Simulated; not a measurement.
An input (DFT with PBE, PAW potentials and a 420 eV plane-wave cutoff, no spin-orbit coupling, earlier PAW set):

Input:
```yaml
crystal:
  lattice:
    - [-1.7730004522, 1.7730004522, 1.7730004522]
    - [1.7730004522, -1.7730004522, 1.7730004522]
    - [1.7730004522, 1.7730004522, -1.7730004522]
  atoms:
    - { symbol: Hf, position: [0, 0, 0] }
basis: { ecutwfc: 420, ecutrho_ratio: 4, xc_grid: 2, fft_grid_basis: typed }
kpoints: { mp_grid: { grid: [18, 18, 18] } }
hamiltonian:
  xc: pbe
  dispersion: none
  pseudopotentials: { paw: { folder: ./paw }, kind: paw }
scf: { occupations: { method: fermi_dirac, width: 0.05 }, convergence: { dr2_threshold: 0.0000000001 } }
output: { forces: true, stress: true }
checkpoint: { write: state.ck, write_every: 1000 }
```

Problem. Which symmetry and how many k-points will the program report, and about how many plane waves at Γ?

Solution. Space group Im-3m (ITA 229) with 48 operations, k-points 195 of 5832, and 429 plane waves at Γ.

Whether these cells are dynamically stable was not tested. All final runs are without spin polarisation. The cell was made from W by this change: W → Hf; the result is a model cell. This is not the structure that Hf has at room temperature and ambient pressure.
